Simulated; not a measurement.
A self-consistent single point of KTlO₂ (R3m, 4 atoms in the cell) with the unnamed code.

Method of the run: LDA (PW92), default PAW files made with PBE (plane waves; the unnamed code).

```
CELL_PARAMETERS angstrom
      1.71813     0.99196     6.07173
     -1.71813     0.99196     6.07173
      0.00000    -1.98392     6.07173
ATOMIC_POSITIONS crystal
  K  0.50274 0.50274 0.50274
  Tl 0.00000 0.00000 0.00000
  O  0.73208 0.73208 0.73208
  O  0.26792 0.26792 0.26792
```

Reference input (self-consistent single point, DFT, LDA (PW92), plane waves, default PAW files made with PBE): basis.ecutwfc = 420 eV; kpoints.mp_grid.grid = 8 8 8; hamiltonian.xc = lda; hamiltonian.pseudopotentials = {kind: paw} (the program's default PAW files); scf.occupations.method = fermi_dirac; scf.occupations.width = 0.02 eV. This run's input differs from it in these lines:

Unnamed-code input:
```diff
@@ -19,3 +19,3 @@
 scf:
-  occupations: { method: fermi_dirac, width: 0.02 }
+  occupations: { method: fermi_dirac, width: 1.0 }
 output:
```

Output (repeated stretches shortened):

```
SCF iter   1: F=—  HF=-13754.073487 eV  |F-HF|=—  |Δ(HF+E_count)|=         —  Δρ=2.66e-2  dr2=4.52e-1  ethr=1.77e-3  ⟨swp⟩=7.4  Hψ=10340  notcnv=0
all-band conjugate gradients solve this SCF's bands
preconditioner: auto → LDOS
SCF iter   2: F=—  HF=-13753.983695 eV  |F-HF|=—  |Δ(HF+E_count)|=   8.98e-2  Δρ=1.46e-2  dr2=8.42e-2  ethr=1.33e-3  ⟨swp⟩=2.7  Hψ=3587  notcnv=0
SCF iter   3: F=—  HF=-13753.957339 eV  |F-HF|=—  |Δ(HF+E_count)|=   2.64e-2  Δρ=2.39e-3  dr2=2.58e-3  ethr=2.48e-4  ⟨swp⟩=2.0  Hψ=3042  notcnv=0
SCF iter   4: F=—  HF=-13753.956495 eV  |F-HF|=—  |Δ(HF+E_count)|=   8.44e-4  Δρ=3.14e-4  dr2=5.15e-5  ethr=7.59e-6  ⟨swp⟩=2.2  Hψ=2808  notcnv=0
SCF iter   5: F=—  HF=-13753.956484 eV  |F-HF|=—  |Δ(HF+E_count)|=   1.11e-5  Δρ=3.44e-5  dr2=3.61e-7  ethr=1.52e-7  ⟨swp⟩=2.8  Hψ=3413  notcnv=0
SCF iter   6: F=-13753.956484 eV  HF=-13753.956484 eV  |F-HF|=1.74e-9  |Δ(HF+E_count)|=   6.95e-8  Δρ=4.90e-6  dr2=9.59e-9  ethr=2.94e-10  ⟨swp⟩=6.4  Hψ=7914  notcnv=0
SCF 1 converged in 6 iterations: F = -13753.956484 eV  dr2 = 9.59e-9
Free energy (F): -13753.956484 eV
Internal energy: -13750.790554 eV  (E = F + TS)
E sigma→0 (E₀):  -13752.373519 eV
Entropy (-TS):   -3.165931 eV (-791.483 meV/atom)
Fermi energy:    9.174104 eV
--- Forces (eV/Å), atoms counted from 1 ---
  atom   1  K      0.00000000     0.00000001    -0.18176762
  atom   2  Tl     0.00000000    -0.00000001     0.14665032
  atom   3  O      0.00000000    -0.00000004     0.65495435
  atom   4  O      0.00000000     0.00000003    -0.61983892
--- Stress (GPa, compression-positive) ---
        5.633539       0.000000       0.000000
        0.000000       5.633539       0.000000
        0.000000       0.000000       1.843788
  P = ⅓ Tr σ = 4.3703 GPa (43.703 kbar)
  The stress holds the Pulay correction. Without it, at fixed plane waves, as pw.x and ABINIT print it: P = 3.8300 GPa
```

The run converged in 6 iterations. Against the reference run the free energy goes down by 284 meV/atom, the pressure goes from -3.22 to 4.37 GPa and the largest force goes from 0.190 to 0.655 eV/Å.

The starting cell comes from a database of computed structures (which also holds hypothetical and non-ambient phases and stackings), without a prior relaxation at this level. Its lattice was rescaled by up to half a per cent. One atom was moved a little off its site on purpose. Spin-orbit coupling is off. The positive pressure of about 4 GPa is an effect of the very wide smearing of 1 eV: at 0.02 eV the same cell has -3.22 GPa, so it is larger than its equilibrium volume at this level. The unnamed code's pressure includes its estimate of the finite-basis (Pulay) stress. Without the estimate this run gives 3.83 GPa. A gap is left out here, as mesh or smearing make it unsure.
